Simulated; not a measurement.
## A computed series for Hf: response to strain

The reference is Hf in the hcp (Mg type) structure (space group P6_3/mmc, No. 194; a = 3.117 Å, c = 4.950 Å; relaxed with 0.1 eV smearing). Axes: x lies along a and z along c of the hexagonal cell.

Strains are applied to the cell and any free atomic positions relax; under biaxial strain the out-of-plane vector relaxes too.

All numbers come from plane-wave PAW DFT at the LDA level (unnamed code 420 eV), no spin-orbit coupling.

Candidates:
(a) biaxial strain −2.50 %, plane normal [001], relaxed out of plane
(b) biaxial strain +1.50 %, plane normal [001], relaxed out of plane
(c) biaxial strain +2.00 %, plane normal [001], relaxed out of plane
(d) biaxial strain −1.00 %, plane normal [001], relaxed out of plane

Problem. Order them by out-of-plane strain, lowest first.

Solution. (c) biaxial strain +2.00 %, plane normal [001], relaxed out of plane (-1.45 %), (b) biaxial strain +1.50 %, plane normal [001], relaxed out of plane (-1.09 %), (d) biaxial strain −1.00 %, plane normal [001], relaxed out of plane (+0.78 %), (a) biaxial strain −2.50 %, plane normal [001], relaxed out of plane (+2.05 %)

Whether these cells are dynamically stable was not tested. The final runs are not spin-polarised.
